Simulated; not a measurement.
Data:

```xyz
3
Lattice="0.0000 3.2685 3.2685 3.2685 0.0000 3.2685 3.2685 3.2685 0.0000" Properties=species:S:1:pos:R:3 pbc="T T T"
Mg     1.6343     1.6343     1.6343
Mg     4.9028     4.9028     4.9028
Sn     0.0000     0.0000     0.0000
```

Level of theory: PBEsol, rigid bands (plane waves, PAW, scalar-relativistic). Condition of this run: hydrostatic pressure 5 GPa (the target of the relaxation). Geometry: cell and atoms relaxed with PBEsol, then loaded as said.

**Question.** Is this a good metal at this level?

**Answer.** No gap shows at this level, but r2SCAN opens one on the same cell, so the missing gap may be the functional's error (that test had no spin-orbit coupling). N(E_F) = 0.118 states/eV a cell at 300 K and the Drude plasma energy along the best axis is 0.52 eV, against 9 to 13 eV for Cu, Ag and Al at such levels.

Spin-orbit coupling is left out; it can open or close a small gap.
